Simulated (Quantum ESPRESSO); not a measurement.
Worked example: self-consistent single point of SnSeS (P3m1, 3 atoms in the cell) in Quantum ESPRESSO

Level of theory: LDA (PZ), GBRV 1.5 ultrasoft (LDA) pseudopotentials (plane waves; Quantum ESPRESSO).

This input was run:

```fortran
&CONTROL
   calculation = 'scf'
   prefix = 'SnSeS'
   outdir = './work'
   pseudo_dir = './'
   tprnfor = .true.
   tstress = .true.
/
&SYSTEM
   ibrav = 4
   celldm(1) = 7.232230738
   celldm(3) = 1.69247115683
   nat = 3
   ntyp = 3
   ecutwfc = 40
   ecutrho = 200
   occupations = 'fixed'
   nbnd = 21
/
&ELECTRONS
   conv_thr = 1.0d-9
   mixing_beta = 0.7
/
ATOMIC_SPECIES
Sn   118.7100  sn_lda_v1.4.uspp.F.UPF
Se    78.9710  se_lda_v1.uspp.F.UPF
S     32.0600  s_lda_v1.4.uspp.F.UPF
ATOMIC_POSITIONS {alat}
Sn    0.000000000    0.577350269    0.012947404
Se    0.000000000    0.000000000    1.282402320
S     0.500000000    0.288675135    0.397121432
K_POINTS {automatic}
8 8 4  0 0 0
```

Output, abridged:

```
     G-vector sticks info
     --------------------
     sticks:   dense  smooth     PW     G-vecs:    dense   smooth      PW
     Sum         721     583    163                26467    18991    3081

     bravais-lattice index     =            4
     lattice parameter (alat)  =       7.2322  a.u.
     unit-cell volume          =     554.4581 (a.u.)^3
     number of atoms/cell      =            3
     number of atomic types    =            3
     number of electrons       =        26.00
     number of Kohn-Sham states=           21
     kinetic-energy cutoff     =      40.0000  Ry
     charge density cutoff     =     200.0000  Ry
     scf convergence threshold =      1.0E-09
     mixing beta               =       0.7000
     number of iterations used =            8  plain     mixing
     Exchange-correlation=  SLA  PZ   NOGX NOGC
                           (   1   1   0   0   0   0   0)

     crystal axes: (cart. coord. in units of alat)
               a(1) = (   1.000000   0.000000   0.000000 )
               a(2) = (  -0.500000   0.866025   0.000000 )
               a(3) = (   0.000000   0.000000   1.692471 )

     reciprocal axes: (cart. coord. in units 2 pi/alat)
               b(1) = (  1.000000  0.577350 -0.000000 )
               b(2) = (  0.000000  1.154701  0.000000 )
               b(3) = (  0.000000 -0.000000  0.590852 )

     ./sn_lda_v1.4.uspp.F.UPF
     Pseudo is Ultrasoft + core correction, Zval = 14.0
     Using radial grid of  891 points,  6 beta functions with:
     Q(r) pseudized with  8 coefficients,  rinner =    1.350   1.350   1.350
                                                       1.350   1.350

     ./se_lda_v1.uspp.F.UPF
     Pseudo is Ultrasoft + core correction, Zval =  6.0
     Using radial grid of  877 points,  6 beta functions with:
     Q(r) pseudized with  8 coefficients,  rinner =    1.300   1.300   1.300
                                                       1.300   1.300

     ./s_lda_v1.4.uspp.F.UPF
     Pseudo is Ultrasoft + core correction, Zval =  6.0
     Using radial grid of  907 points,  6 beta functions with:
     Q(r) pseudized with  8 coefficients,  rinner =    1.300   1.300   1.300
                                                       1.300   1.300

     atomic species   valence    mass     pseudopotential
     Sn               14.00   118.71000     Sn( 1.00)
     Se                6.00    78.97100     Se( 1.00)
     S                 6.00    32.06000     S ( 1.00)

      6 Sym. Ops. (no inversion) found

   Cartesian axes

     site n.     atom                  positions (alat units)
         1        Sn     tau(   1) = (   0.0000000   0.5773503   0.0129474  )
         2        Se     tau(   2) = (   0.0000000   0.0000000   1.2824023  )
         3        S      tau(   3) = (   0.5000000   0.2886751   0.3971214  )

     number of k points=    35
                       cart. coord. in units 2pi/alat
        k(    1) = (   0.0000000   0.0000000   0.0000000), wk =   0.0078125
        k(    2) = (   0.0000000   0.0000000   0.1477130), wk =   0.0156250
        k(    3) = (   0.0000000   0.0000000  -0.2954260), wk =   0.0078125
   [... 32 lines left out ...]

     Dense  grid:    26467 G-vectors     FFT dimensions: (  36,  36,  60)

     Smooth grid:    18991 G-vectors     FFT dimensions: (  30,  30,  50)

     Initial potential from superposition of free atoms

     starting charge      24.9999, renormalised to      26.0000

     Self-consistent Calculation

     iteration #  1     ecut=    40.00 Ry     beta= 0.70
     Davidson diagonalization with overlap
     ethr =  1.00E-02,  avg # of iterations =  8.4

     total energy              =    -226.02531987 Ry
     estimated scf accuracy    <       0.50578257 Ry

     iteration #  2     ecut=    40.00 Ry     beta= 0.70
     Davidson diagonalization with overlap
     ethr =  1.95E-03,  avg # of iterations =  2.0

     total energy              =    -226.13757915 Ry
     estimated scf accuracy    <       0.35756113 Ry

     iteration #  3     ecut=    40.00 Ry     beta= 0.70
     Davidson diagonalization with overlap
     ethr =  1.38E-03,  avg # of iterations =  2.1

     total energy              =    -226.22642058 Ry
     estimated scf accuracy    <       0.04431138 Ry

   [... 5 blocks of this kind left out ...]

     iteration #  9     ecut=    40.00 Ry     beta= 0.70
     Davidson diagonalization with overlap
     ethr =  6.75E-11,  avg # of iterations =  9.7

     total energy              =    -226.23651112 Ry
     estimated scf accuracy    <          5.4E-09 Ry

     iteration # 10     ecut=    40.00 Ry     beta= 0.70
     Davidson diagonalization with overlap
     ethr =  2.08E-11,  avg # of iterations =  2.6

     End of self-consistent calculation

          k = 0.0000 0.0000 0.0000 (  2371 PWs)   bands (ev):

   -16.1386 -16.1386 -16.1075 -16.0929 -16.0929  -8.5358  -6.9820  -0.8653
     3.9532   3.9532   4.5222   4.7734   4.7734   5.7232   7.8761   9.4736
     9.4736  12.6337  13.8381  13.8381  13.8645

          k = 0.0000 0.0000 0.1477 (  2377 PWs)   bands (ev):

   -16.1386 -16.1386 -16.1075 -16.0929 -16.0929  -8.4939  -7.0679  -0.6290
     3.7404   3.9457   3.9457   4.7950   4.7950   6.3650   7.8651   9.4037
     9.4037  12.8253  13.4650  13.6494  13.6494

   [... 33 blocks of this kind left out ...]

     highest occupied, lowest unoccupied level (ev):     4.8165    5.5649

!    total energy              =    -226.23651112 Ry
     estimated scf accuracy    <          9.4E-10 Ry

     The total energy is the sum of the following terms:
     one-electron contribution =    -107.92099569 Ry
     hartree contribution      =      67.44898142 Ry
     xc contribution           =     -80.02922323 Ry
     ewald contribution        =    -105.73527361 Ry

     convergence has been achieved in  10 iterations

     Forces acting on atoms (cartesian axes, Ry/au):

     atom    1 type  1   force =     0.00000000    0.00000000   -0.00250565
     atom    2 type  2   force =     0.00000000    0.00000000    0.02035249
     atom    3 type  3   force =     0.00000000   -0.00000000   -0.01784684

     Total force =     0.027185     Total SCF correction =     0.000073

          total   stress  (Ry/bohr**3)                   (kbar)     P=      -51.69
  -0.00037442  -0.00000000   0.00000000          -55.08       -0.00        0.00
  -0.00000000  -0.00037442  -0.00000000           -0.00      -55.08       -0.00
   0.00000000  -0.00000000  -0.00030541            0.00       -0.00      -44.93

   JOB DONE.
```

The run converged in 10 iterations.

The starting cell comes from a database of computed structures (which also holds hypothetical and non-ambient phases and stackings), without a prior relaxation at this level. Its lattice was rescaled by a random factor within 2.5 % of one. With a pressure of about -5 GPa the cell is away from its equilibrium volume at this level.

Cost on one core of a shared machine: roughly 30 s.
